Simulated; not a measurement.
**Response to strain in KI**

Base system: KI in the rock salt structure (space group Fm-3m, No. 225).

```xyz
2
Lattice="0.0000 3.5912 3.5912 3.5912 0.0000 3.5912 3.5912 3.5912 0.0000" Properties=species:S:1:pos:R:3 pbc="T T T"
K      0.0000     0.0000     0.0000
I      3.5912     3.5912     3.5912
```

Cartesian axes are those of the cell as printed.

Strains are applied to the cell and any free atomic positions relax.

Computed with an electronic-structure code, PBE, PAW, cutoff 420 eV, no spin-orbit coupling.

Notes on the quantities. energy relative to the base: free energy F.

```json
[
 {"change": "base", "energy relative to the base": "0 meV/atom", "band gap": "3.86 eV", "volume per atom": "46.32 Å³"},
 {"change": "tensor shear ε_xy = +1.71 %", "energy relative to the base": "+0.6 meV/atom", "band gap": "3.81 eV", "volume per atom": "46.30 Å³"},
 {"change": "tensor shear ε_xy = +2.00 %", "energy relative to the base": "+0.9 meV/atom", "band gap": "3.80 eV", "volume per atom": "46.30 Å³"},
 {"change": "tensor shear ε_xy = +0.57 %", "energy relative to the base": "+0.1 meV/atom", "band gap": "3.84 eV", "volume per atom": "46.31 Å³"},
 {"change": "tensor shear ε_xy = +1.14 %", "energy relative to the base": "+0.3 meV/atom", "band gap": "3.83 eV", "volume per atom": "46.31 Å³"},
 {"change": "tensor shear ε_xy = +0.29 %", "energy relative to the base": "0.0 meV/atom", "band gap": "3.85 eV", "volume per atom": "46.31 Å³"},
 {"change": "tensor shear ε_xy = +1.43 %", "energy relative to the base": "+0.4 meV/atom", "band gap": "3.82 eV", "volume per atom": "46.31 Å³"},
 {"change": "tensor shear ε_xy = +0.86 %", "energy relative to the base": "+0.2 meV/atom", "band gap": "3.83 eV", "volume per atom": "46.31 Å³"}
]
```

Spin-orbit coupling, missing from the scalar runs, can matter with I. Stability against distortions was not tested.
